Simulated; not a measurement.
## H on the 1x1 (0001) surface of WC-type MoN (cut with top plane N), one in a 2x2 cell, started at the site 'bridge N-N (span 2.9 Å)'

Host crystal: WC-type MoN, a metal or without a clear band gap (PBE).

Calculation: PBE (plane waves to 420 eV, PAW).

Model: 29-atom slab, 8.0 Å thick at the start under the adsorbate (thin: gaps and levels are the slab's own), 6x6x1 mesh, Fermi-Dirac 0.1 eV, dipole correction, 12 atoms held, the rest relaxed; symmetry of the start imposed; no spin, no spin-orbit, no U, no dispersion correction. At the end it still bridges the two N atoms, kept midway between them by the imposed mirror plane, with a Mo atom farther off. In PBE this state lies 1.79 eV over the lowest of the starts that converged ('top N').

```yaml
adsorption energy against ½ H2(g): 0.16 eV
work_function_of_the_top_face: 6.49 eV
change_of_the_work_function: -0.40 eV
change_of_the_step_from_the_bottom_to_the_top_vacuum_level_against_the_clean_slab: -0.39 eV
energy_released_by_relaxation: 0.75 eV
height of the binding atom over the mean of the host atoms within 0.3 Å of the top one: 1.036 bohr
nearest_host_atoms_of_the_binding_atom: N at 1.39 Å, N at 1.39 Å, Mo at 2.04 Å
largest_move_of_a_host_atom: 0.16 Å
cost: about 16 core-minutes (a rough figure)
```

A negative adsorption energy means that the adsorbate is more stable on the surface than in its reference.
